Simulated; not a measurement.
## Effect of uniaxial strain ε_xx = −0.83 % on TiC

Base system: TiC in the rock salt structure (space group Fm-3m, No. 225; a = 4.2934 Å; relaxed with 0.1 eV smearing). Axes: x, y, z lie along the cube axes.

One thing is altered: uniaxial strain ε_xx = −0.83 %, all other strain components held at zero, atoms relaxed at fixed cell.

All numbers come from PBEsol (PAW; 420 eV plane waves; no SOC). k-mesh 23×23×23 (Γ-centred); smearing 0.1 eV (Fermi–Dirac).

The volume per atom falls by 0.08 Å³, from 9.89 Å³ to 9.81 Å³ and the space group becomes I4/mmm (No. 139) (base: Fm-3m (No. 225)). The shortest interatomic distance drops by 1.8 pm, from 214.7 pm to 212.9 pm and the energy grows by 1.2 meV/atom. The pressure (mean of the normal stresses, compression positive) goes from zero to 2.3 GPa and the band gap is still zero. The stress (xx, yy, zz, yz, xz, xy; compression positive) amounts to (4.8, 1.0, 1.0, 0.0, 0.0, 0.0) GPa.

Final structure:

```yaml
crystal:
  lattice:
    - [0.00000, 2.14668, 2.14668]
    - [2.12887, 0.00000, 2.14668]
    - [2.12887, 2.14668, 0.00000]
  atoms:
    - { symbol: C, position: [0.00000, 0.00000, 0.00000] }
    - { symbol: Ti, position: [0.50000, 0.50000, 0.50000] }
```

Whether these cells are dynamically stable was not tested. All final runs are without spin polarisation.
